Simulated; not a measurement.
CsCl-type TlI (high-temperature phase), relaxed (plane waves) with several semilocal functionals. Each gives its own volume and its own bulk modulus:

| level | V0 (Å³/atom) | bulk modulus (GPa) | ln V0 | ln B0 |
|---|---|---|---|---|
| LDA | 33.536 | 28.21 | 3.5126 | 3.3397 |
| PBEsol | 35.388 | 22.97 | 3.5664 | 3.1342 |
| PBE | 39.348 | 16.54 | 3.6724 | 2.8058 |

Task: Fit a straight line to ln B0 against ln V0. What does it predict for r²SCAN, whose volume is 38.240 Å³/atom?

Result: With x = ln V0 and y = ln B0: means 3.58380 and 3.09323; Σ(Δx Δy) = -0.04373, Σ(Δx²) = 0.01322, so the slope is -3.31. At x = 3.6439 the line gives y = 3.09323 + (-3.31) × (3.6439 − 3.58380) = 2.8943, or 18.07 GPa. The run with r²SCAN gives 20.03 GPa, +10.8 % from the line. The rows used scatter about it by up to 1.6 %, while the largest value lies 71 % above the smallest. For comparison, PBE's own equation of state has B′ = 5.2, the slope −d ln B/d ln V at a fixed functional; the two needn't agree, since functionals also differ at one volume.

The program's density-functional and Hartree–Fock values are scalar-relativistic unless marked +SOC, with PAW data made under PBE.

The program is a code for electronic structure.
